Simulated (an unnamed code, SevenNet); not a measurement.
# SiS2 (I-42d, No. 122; start mp-7583; another space group than a measured phase of this formula): properties by level of theory

```tsv
level (code)	lattice parameter a (Å)	lattice parameter c (Å)
SevenNet-l3i5 (SevenNet)	[?]	8.674
PBEsol (unnamed code)	[?]	8.604
PBE-D4 (unnamed code)	5.396	[?]
```

Question: Some entries are withheld; supply them.

Answer: 
- SevenNet-l3i5 (SevenNet), lattice parameter a (Å): 5.678
- PBEsol (unnamed code), lattice parameter a (Å): 5.502
- PBE-D4 (unnamed code), lattice parameter c (Å): 8.766

Caveats: the relaxation could not lower the start's symmetry, so the cell can be a saddle point above a distorted one (SevenNet-l3i5, PBEsol, PBE-D4). The unnamed code's density-functional and Hartree–Fock values are scalar-relativistic unless marked +SOC, with PAW data made under PBE.

A start named mp-… is a Materials Project structure, which can be a computed phase never made.
